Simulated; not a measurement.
Defect calculation: H interstitial in zinc-blende InP

Calculation: PBE, PAW (plane waves to 420 eV). A supercell of 64 sites (2×2×2 repeats of a cell of 8 atoms) was used; the energies come from a 2×2×2 shifted sampling of its zone. Site at the start: void with 4P nearest. Charged cells carry a point-charge image correction with potential alignment at far atoms. Dielectric constants: PBE linear response of the host. Host gap at this level: 0.44 eV. A cell of this size leaves errors of a few tenths of an eV. Levels are measured in PBE's own, too narrow, gap. Spin–orbit coupling is left out, which matters for these heavy elements. Each state is the lowest found from its start.

In at least one state atoms left their starting sites on relaxation (a large move, or an atom on the emptied site), so the name describes the start.

The name describes the start; the neighbours show where the atoms ended.

Charges with a result: +1, 0, −1. Others weren't obtained, and one of them could lie lower, also by skipping a charge.

```tsv
charge	moment (μB)	largest move off a lattice site (Å)	neighbours of the last H atom of the defect at the end (Å)	image correction with alignment (eV)
+1	not spin-polarised	0.63	P 1.44, In 2.17, In 3.21, In 3.21, In 3.21	0.12
0†	quenched	0.69	P 1.44, In 2.22, In 3.22, In 3.22, In 3.22	0.00
−1†	not spin-polarised	1.34	P 1.43, In 2.74, In 3.25, In 3.25, In 3.26	0.07
```

† Not settled in this cell, so no level is given: charge 0: a level filled in part, carriers not clearly localised, level within 0.1 eV of a band edge or past it; charge −1: carriers not clearly localised, level within 0.1 eV of a band edge or past it.

Starting moments that weren't kept: charge 0 began with 1 μB and ended with 0.0.

No other site or start that was run ended lower by more than 0.1 eV.

Flagged in the runs: a strain field that reaches the edge of the cell.
